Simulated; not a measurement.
Base system: CdF₂ in the fluorite structure (space group Fm-3m, No. 225; a = 5.481 Å). Axes: x, y, z lie along the cube axes.

Computed with PBE (plane waves to 420 eV, PAW, without spin-orbit coupling).

Before the change:

The electron mass is 0.38 mₑ (at Γ), the pressure is 0.00 GPa and the band gap comes out as 2.92 eV.

It is then changed as follows: uniaxial strain ε_zz = +1.00 %, all other strain components held at zero; the atoms relax in the strained cell.

Task: Predict the new electron mass, pressure, energy relative to the base and band gap.

Result: The electron mass remains 0.38 mₑ (at Γ); the pressure (mean of the normal stresses, compression positive) goes from zero to -0.91 GPa; the energy goes up by 0.7 meV/atom; the band gap falls by 0.05 eV, from 2.92 eV to 2.87 eV.

Effective masses come from finite differences of ±0.01 Å⁻¹. Whether these cells are dynamically stable was not tested.

The program is a code for electronic structure.
